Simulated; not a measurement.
Electronic density of states of amorphous In9Ga9Zn9O37Cu2, density 5.94 g/cm³, on a 2×2×2 Γ-centred mesh with a Gaussian width of 0.1 eV; energies count from the Fermi level. Cell and mesh are small, so fine structure isn't converged. All values below come from PBE, scalar-relativistic without spin-orbit coupling (plane waves to 420 eV, PAW). Sampling: a 2×2×2 Γ-centred mesh; Fermi-Dirac width 0.02 eV; no spin polarisation. At PBE the levels at the Fermi energy are partly filled, and no gap opens on this mesh. A closed spacing in one fast-quenched cell at PBE doesn't show the material to be a metal.

Preparation: random packing, a CHGNet melt and quench, and a DFT relaxation. O atoms were pushed apart under 1.9 Å during the dynamics, to hinder bonds among them. The hot cell started wider than the set density and was brought back towards it in steps. It is the lowest in DFT energy of 2 quenches. It is a model cell: composition and starting density were chosen by hand, and all elements were melted together. No dispersion term was used. Its density started from a set value of 5.94 and ended at 5.94 g/cm³. The quench (nominally 210 K/ps over its main leg) was far faster than any real one, so the model tends to hold more defects than a real film. A cell of this size samples the disorder only roughly. The volume was held where the preparation left it and the shape relaxed, at a PBE pressure of 1.1 GPa. Stress components on the final sampling reach 1.3 GPa. On a 2×2×2 Γ-centred mesh force components of up to 0.81 eV/Å stay, since the relaxation ran on the zone centre alone.

```tsv
E - EF (eV)	states/(eV atom)
-12.00	0.00
-11.90	0.00
-11.80	0.00
-11.70	0.00
-11.60	0.00
-11.50	0.00
-11.40	0.00
-11.30	0.00
-11.20	0.00
-11.10	0.00
-11.00	0.00
-10.90	0.00
-10.80	0.00
-10.70	0.00
-10.60	0.00
-10.50	0.00
-10.40	0.00
-10.30	0.00
-10.20	0.00
-10.10	0.00
-10.00	0.00
-9.90	0.00
-9.80	0.00
-9.70	0.00
-9.60	0.00
-9.50	0.00
-9.40	0.00
-9.30	0.00
-9.20	0.00
-9.10	0.00
-9.00	0.00
-8.90	0.00
-8.80	0.00
-8.70	0.00
-8.60	0.01
-8.50	0.10
-8.40	0.20
-8.30	0.28
-8.20	0.29
-8.10	0.25
-8.00	0.33
-7.90	0.43
-7.80	0.52
-7.70	0.55
-7.60	0.56
-7.50	0.63
-7.40	0.69
-7.30	0.75
-7.20	0.88
-7.10	1.07
-7.00	1.19
-6.90	1.22
-6.80	1.20
-6.70	1.22
-6.60	1.27
-6.50	1.33
-6.40	1.27
-6.30	1.01
-6.20	0.75
-6.10	0.62
-6.00	0.66
-5.90	0.69
-5.80	0.64
-5.70	0.63
-5.60	0.64
-5.50	0.62
-5.40	0.57
-5.30	0.59
-5.20	0.64
-5.10	0.64
-5.00	0.66
-4.90	0.64
-4.80	0.64
-4.70	0.65
-4.60	0.63
-4.50	0.68
-4.40	0.74
-4.30	0.70
-4.20	0.67
-4.10	0.69
-4.00	0.75
-3.90	0.77
-3.80	0.82
-3.70	0.81
-3.60	0.74
-3.50	0.79
-3.40	0.83
-3.30	0.88
-3.20	0.90
-3.10	0.85
-3.00	0.91
-2.90	0.94
-2.80	0.94
-2.70	0.92
-2.60	0.81
-2.50	0.73
-2.40	0.73
-2.30	0.59
-2.20	0.40
-2.10	0.29
-2.00	0.30
-1.90	0.21
-1.80	0.06
-1.70	0.17
-1.60	0.35
-1.50	0.42
-1.40	0.34
-1.30	0.19
-1.20	0.05
-1.10	0.05
-1.00	0.14
-0.90	0.11
-0.80	0.04
-0.70	0.12
-0.60	0.14
-0.50	0.05
-0.40	0.10
-0.30	0.12
-0.20	0.08
-0.10	0.13
0.00	0.16
0.10	0.06
0.20	0.04
0.30	0.07
0.40	0.04
0.50	0.04
0.60	0.07
0.70	0.07
0.80	0.06
0.90	0.06
1.00	0.06
1.10	0.08
1.20	0.09
1.30	0.05
1.40	0.04
1.50	0.06
1.60	0.07
1.70	0.10
1.80	0.11
1.90	0.17
2.00	0.15
2.10	0.13
2.20	0.22
2.30	0.22
2.40	0.19
2.50	0.22
2.60	0.24
2.70	0.25
2.80	0.21
2.90	0.21
3.00	0.25
3.10	0.25
3.20	0.21
3.30	0.22
3.40	0.29
3.50	0.26
3.60	0.28
3.70	0.33
3.80	0.32
3.90	0.32
4.00	0.32
4.10	0.33
4.20	0.31
4.30	0.31
4.40	0.34
4.50	0.34
4.60	0.33
4.70	0.29
4.80	0.28
4.90	0.35
5.00	0.32
5.10	0.32
5.20	0.33
5.30	0.27
5.40	0.27
5.50	0.33
5.60	0.39
5.70	0.31
5.80	0.30
5.90	0.30
6.00	0.26
6.10	0.28
6.20	0.33
6.30	0.36
6.40	0.36
```
